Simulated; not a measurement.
This concerns the energy of one form of LaAgO3 over another. The value is E(A) − E(B), in meV per atom.

A: LaAgO3 (cubic perovskite, Pm-3m), 5 atoms in the cell; this is a structure built by hand that this text hasn't matched to a measured one, k-point mesh 8×8×8 on the run's own vectors.
```
CELL_PARAMETERS angstrom
      4.06036     0.00000     0.00000
      0.00000     4.06036     0.00000
      0.00000     0.00000     4.06075
ATOMIC_POSITIONS crystal
  La 0.00000 0.00000 0.00000
  Ag 0.50000 0.50000 0.50000
  O  0.50000 0.50000 0.00000
  O  0.50000 0.00000 0.50000
  O  0.00000 0.50000 0.50000
```

B: LaAgO3 (Pnma), 20 atoms in the cell; this is a structure built by hand that this text hasn't matched to a measured one, k-point mesh 6×6×4 on the run's own vectors.
```yaml
crystal:
  lattice:
    - [0.00000, 0.00000, 5.63400]
    - [6.81892, 0.00000, 0.00000]
    - [0.00000, 7.41914, 0.00000]
  atoms:
    - { symbol: La, position: [0.97498, 0.39900, 0.25000] }
    - { symbol: La, position: [0.52502, 0.89900, 0.25000] }
    - { symbol: La, position: [0.02502, 0.60100, 0.75000] }
    - { symbol: La, position: [0.47498, 0.10100, 0.75000] }
    - { symbol: Ag, position: [0.00000, 0.00000, 0.00000] }
    - { symbol: Ag, position: [0.50000, 0.50000, 0.50000] }
    - { symbol: Ag, position: [0.00000, 0.00000, 0.50000] }
    - { symbol: Ag, position: [0.50000, 0.50000, 0.00000] }
    - { symbol: O, position: [0.13031, 0.05722, 0.25000] }
    - { symbol: O, position: [0.36969, 0.55722, 0.25000] }
    - { symbol: O, position: [0.86969, 0.94278, 0.75000] }
    - { symbol: O, position: [0.63031, 0.44278, 0.75000] }
    - { symbol: O, position: [0.20235, 0.34947, 0.55000] }
    - { symbol: O, position: [0.29765, 0.84947, 0.95000] }
    - { symbol: O, position: [0.79765, 0.65053, 0.05000] }
    - { symbol: O, position: [0.70235, 0.15053, 0.45000] }
    - { symbol: O, position: [0.79765, 0.65053, 0.45000] }
    - { symbol: O, position: [0.70235, 0.15053, 0.05000] }
    - { symbol: O, position: [0.20235, 0.34947, 0.95000] }
    - { symbol: O, position: [0.29765, 0.84947, 0.55000] }
```

Plane-wave PAW calculations with the program, its default PAW set, cutoff 500 eV. The structures are at rest with r2SCAN. Neutral cells; Fermi-Dirac smearing of at most 0.05 eV in the solids, energies taken to zero width. Larger cells are relaxed on a coarser mesh till forces fall under 0.03 eV/Å, which some starts already meet. A dispersion term (D3(BJ), or D4 for r2SCAN) was computed beside these levels and is taken off wherever the name lacks it. The PAW files were made for PBE and serve at the other functionals too. Space groups of crystals are read within 0.01 Å. Static lattices, no vibrational contributions. Cells are local rest points, mostly with their start's symmetry. Spin-orbit coupling is left out. Both forms were run without spin polarisation; a high-spin state of the octahedral Ag(III) in the cubic form, which could lie lower, was not tried. No phonons were computed, so the higher form may be unstable once its symmetry is let go.

Question: Estimate the value that r2SCAN returns for this input.

Answer: 223 meV/atom for A less B, so LaAgO3 (Pnma) (B) lies lower.
